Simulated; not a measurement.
Start from ZnCu$_{2}$SnSe$_{4}$ (space group I-4, No. 82; a = 5.7636 Å, c = 11.5260 Å). Axes: x, y, z lie along a, b, c of the conventional cell.

(Cell as relaxed with PBE.)

Levels (PAW): PBE (420 eV, without spin-orbit coupling); PBEsol (420 eV, without spin-orbit coupling).

Each level relaxes its own structure.

```tsv
base	PBE	PBEsol
volume per atom	23.93 Å³	22.65 Å³
lattice parameter a	5.764 Å	5.658 Å
band gap	zero	zero
```

One thing is altered: biaxial strain +0.45 %, plane normal [001], relaxed out of plane (Cartesian); in-plane vectors clamped, the third vector and the atoms free.

```json
[
 {"quantity": "band gap", "PBE": "zero", "PBEsol": "zero"},
 {"quantity": "energy relative to the base (free energy F)", "PBE": "+0.2 meV/atom", "PBEsol": "+0.2 meV/atom"},
 {"quantity": "pressure (mean of the normal stresses, compression positive)", "PBE": "-0.2 GPa", "PBEsol": "-0.2 GPa"},
 {"quantity": "shortest interatomic distance", "PBE": "2.436 Å", "PBEsol": "2.386 Å"}
]
```

PBE's shortest interatomic distance lies 0.050 Å above PBEsol's (2.1 %); the two agree on the band gap, energy relative to the base and pressure. Neither level is exact; PBEsol is the comparison here, not a measurement.

No phonon test of stability was made. The final runs are not spin-polarised. Gaps under 0.05 eV, about the width of the smearing, are given as zero. A zero or small gap of ZnCu2SnSe4 can be the functional's error rather than a property of the material.
